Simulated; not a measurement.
Starting geometry of a relaxation of a model of amorphous Ti18O42 on silicon (001), as a relaxation without the moments of this run left it. It is a model cell: composition and starting density were chosen by hand.

```
Ti9O21Si14
1.0
    7.73575     0.00000     0.00000
    0.00000     7.73575     0.00000
    0.00000     0.00000    22.63426
Si Ti O
28 18 42
Direct
  0.26849   0.33800   0.00947
  0.19163   0.80437   0.95809
  0.68415   0.30333   0.02430
  0.79029   0.73031   0.00012
  0.23224   0.98819   0.07308
  0.23408   0.58664   0.07492
  0.72073   0.04064   0.07411
  0.74550   0.54383   0.08151
  0.97570   0.99282   0.13126
  0.00003   0.51151   0.13641
  0.47595   0.01595   0.13583
  0.47753   0.52989   0.13419
  0.98575   0.25148   0.18981
  0.97613   0.76009   0.19769
  0.48086   0.27424   0.19399
  0.47864   0.77103   0.19634
  0.22512   0.26947   0.25448
  0.23083   0.77816   0.25572
  0.73936   0.27044   0.25114
  0.72419   0.77355   0.25653
  0.23304   0.02426   0.31828
  0.21866   0.52613   0.31373
  0.72612   0.02888   0.31446
  0.73580   0.52017   0.31335
  0.97389   0.98570   0.37156
  0.97473   0.57013   0.37704
  0.48455   0.06380   0.37743
  0.47771   0.48653   0.36535
  0.19160   0.65575   0.70040
  0.07093   0.75945   0.83664
  0.75073   0.45179   0.89991
  0.79674   0.86233   0.76326
  0.02801   0.28821   0.49514
  0.93353   0.96402   0.62745
  0.65110   0.26723   0.78762
  0.99228   0.89742   0.49723
  0.61781   0.54140   0.71141
  0.53319   0.90204   0.64283
  0.24661   0.20386   0.71461
  0.77992   0.27207   0.58335
  0.31089   0.44808   0.88135
  0.02919   0.39867   0.79363
  0.46271   0.38071   0.48468
  0.43063   0.77346   0.49232
  0.87856   0.61525   0.60499
  0.06137   0.14809   0.87071
  0.70591   0.07922   0.62716
  0.64929   0.05004   0.75971
  0.81026   0.40252   0.74450
  0.42524   0.69936   0.68641
  0.49394   0.82734   0.56848
  0.23160   0.55773   0.81253
  0.04748   0.78105   0.75268
  0.96210   0.78090   0.40211
  0.47585   0.58790   0.43113
  0.47994   0.30994   0.99992
  0.13560   0.42657   0.70493
  0.47817   0.28195   0.39744
  0.97454   0.08787   0.43700
  0.28833   0.63088   0.93323
  0.69694   0.46598   0.63157
  0.50107   0.95102   0.43797
  0.18013   0.91740   0.89527
  0.54086   0.37755   0.86065
  0.69101   0.64248   0.94329
  0.19941   0.79618   0.49836
  0.65712   0.28674   0.51597
  0.70530   0.91892   0.01307
  0.91087   0.94662   0.83497
  0.08229   0.73803   0.63347
  0.76438   0.78988   0.67336
  0.80254   0.30865   0.96228
  0.47161   0.35911   0.73408
  0.65504   0.68890   0.77909
  0.29418   0.92104   0.00522
  0.93087   0.57821   0.85709
  0.97216   0.09525   0.55251
  0.98029   0.45426   0.43706
  0.18217   0.18193   0.79448
  0.37475   0.05367   0.66766
  0.03917   0.08937   0.68200
  0.97668   0.43166   0.56437
  0.99329   0.75998   0.97898
  0.26084   0.28497   0.50570
  0.18022   0.19119   0.05137
  0.85206   0.26570   0.84521
  0.84254   0.77701   0.54747
  0.19830   0.29082   0.93727
```

Computed with PBE, scalar-relativistic without spin-orbit coupling (plane waves to 420 eV, PAW). Sampling: a 2×2×1 Γ-centred mesh; Fermi-Dirac width 0.01 eV; collinear spin, started from moments on atoms (at the end a net moment of 2.0 μB, with unpaired spins of both signs, a broken-symmetry state; no other order was tried). The cell may change along c alone.

Bonds are counted up to Si-Si 2.60 Å, Si-Ti 2.78 Å, Si-O 1.94 Å, Ti-Ti 3.12 Å, Ti-O 2.58 Å, O-O 1.58 Å. Two cations that share two anions don't count as bonded, nor two that share one unless they lie closer than Si-Si 2.38 Å, Si-Ti 2.71 Å, Ti-Ti 3.04 Å.

Q: What does the relaxation do?

A: The energy falls by 0 meV/atom in 11 steps, and the largest force component goes from 0.16 to 0.018 eV/Å. Self-consistency was reached. The volume changes by +0.2 %, to 1357.5 Å³ (the energy change holds a step of up to some meV/atom where a fresh plane-wave basis is taken at the new cell). Stress components of up to 1.5 GPa stay. Mean coordination at one set of cut-offs (metal atoms count anions alone where O, N, F or Cl are present; crystal and film together): Si 3.96 to 3.96, Ti 4.94 to 4.94, O 2.67 to 2.67.

Q: Which 12 atoms move most, and how (Å, apart from the cell's own change and a common shift)?

A: 
```tsv
atom	dx	dy	dz
O49	0.03	-0.09	0.01
O74	0.08	-0.04	-0.04
O69	0.05	0.05	-0.04
Ti32	0.07	-0.02	-0.03
O53	0.07	0.00	-0.04
O86	0.01	0.02	0.07
Ti29	0.03	0.01	-0.06
O72	-0.03	0.04	0.02
O50	0.04	-0.03	-0.03
O80	0.01	-0.03	0.04
O71	0.03	0.02	-0.03
Ti37	0.03	-0.04	0.01
```
